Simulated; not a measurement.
Starting geometry of a relaxation of a model of amorphous IGZO (In10Ga10Zn5O35), as a machine-learned potential (CHGNet) and a short ab initio anneal left it, thermal displacements included (the thermostat lags, so the frame can be far hotter than the set 300 K). It is a model cell: composition and starting density were chosen by hand, and all elements were melted together.

```
Ga2In2ZnO7
1.0
    9.06984     0.00000     0.00000
    0.00000     9.06984     0.00000
    0.00000     0.00000     9.06984
In Ga Zn O
10 10 5 35
Cartesian
  4.62723   3.66824   0.84563
  6.30889   2.22122   7.02970
  5.14160   8.81971   5.29476
  3.19172   0.59823   8.23035
  8.05295   4.50952   9.06909
  5.89384   7.47083   8.07608
  9.04689   5.62047   5.89891
  5.39285   6.60294   2.66618
  7.26821   3.34001   3.90012
  6.27732   0.75887   1.78413
  5.72759   5.50674   5.47460
  8.07903   9.05362   5.71909
  8.53773   6.21579   2.48776
  1.57004   1.90006   5.16812
  1.97340   3.51358   7.27624
  3.25881   0.85613   2.69173
  3.14517   6.54933   6.86405
  1.63688   7.80632   4.43849
  0.01346   1.54124   8.76803
  8.81967   7.81875   8.75358
  4.32540   2.86421   4.14147
  1.39632   3.38963   1.55225
  2.70384   5.05730   3.62717
  0.42490   0.27768   2.28625
  2.42038   6.72490   1.26089
  1.49911   1.75117   7.03831
  7.69508   4.83635   7.04612
  4.27727   6.08384   4.28986
  3.49410   0.97510   4.44316
  1.00766   0.24413   0.23217
  8.06922   0.98632   7.25353
  2.85229   4.58748   1.59608
  0.29076   6.47222   0.71334
  2.66711   3.52424   5.06260
  1.75612   5.34612   7.01949
  1.20789   6.06159   4.22043
  6.32787   3.01467   8.79358
  4.85149   5.76697   7.10107
  5.98642   5.73610   0.95517
  8.11352   1.75968   1.43849
  7.13803   8.29906   0.35022
  8.96981   3.26202   4.95469
  0.17668   7.55112   7.02978
  5.65529   2.95627   2.69453
  8.73079   7.81167   3.27804
  3.25104   7.57479   8.65040
  5.47466   8.52903   3.16376
  7.15303   5.63430   3.93947
  8.81345   4.37322   2.05610
  2.51440   8.20248   2.53350
  3.50781   2.82551   8.15966
  0.54347   0.36420   4.55805
  0.76832   3.30002   8.80235
  1.75912   1.83380   2.66939
  2.85745   7.97859   5.83591
  4.35525   1.24116   1.27962
  6.59941   7.47977   6.05506
  6.84672   1.22373   4.94251
  5.72377   3.58518   5.48789
  5.12658   0.51887   7.35443
```

Computed with PBE, scalar-relativistic without spin-orbit coupling (plane waves to 420 eV, PAW). Sampling: the zone centre alone; Fermi-Dirac width 0.02 eV; no spin polarisation. The cell may change its shape at fixed volume.

Cut-offs for bonds: In-In 3.12 Å, In-Ga 2.90 Å, In-Zn 2.90 Å, In-O 2.70 Å, Ga-Ga 2.68 Å, Ga-Zn 2.68 Å, Ga-O 2.46 Å, Zn-Zn 2.68 Å, Zn-O 2.26 Å, O-O 1.58 Å. Two cations that share two anions don't count as bonded, nor two that share one unless they lie closer than In-In 3.04 Å, In-Ga 2.82 Å, In-Zn 2.82 Å, Ga-Ga 2.61 Å, Ga-Zn 2.61 Å, Zn-Zn 2.61 Å.

What does the relaxation do?

The energy falls by 158 meV/atom in 18 steps, and the largest force component goes from 2.89 to 0.029 eV/Å. Self-consistency was reached. Stress components of up to 1.5 GPa stay. Mean coordination at one set of cut-offs (metal atoms count anions alone where O, N, F or Cl are present): In 5.40 to 5.80, Ga 4.60 to 4.50, Zn 4.00 to 4.00, O 3.43 to 3.51.

Which 12 atoms move most, and how (Å, apart from the cell's own change and a common shift)?


| atom | dx | dy | dz |
|---|---|---|---|
| In8 | 0.67 | 0.35 | -0.38 |
| O45 | -0.69 | -0.19 | -0.44 |
| O48 | 0.44 | -0.27 | 0.64 |
| Ga13 | 0.26 | -0.23 | 0.67 |
| O28 | 0.60 | -0.02 | -0.36 |
| O47 | -0.32 | 0.23 | -0.44 |
| In10 | -0.19 | 0.37 | -0.37 |
| O27 | -0.05 | -0.38 | 0.35 |
| O56 | -0.38 | 0.04 | -0.31 |
| In6 | -0.26 | 0.34 | -0.24 |
| O37 | 0.13 | -0.30 | 0.35 |
| O26 | 0.33 | 0.09 | -0.32 |
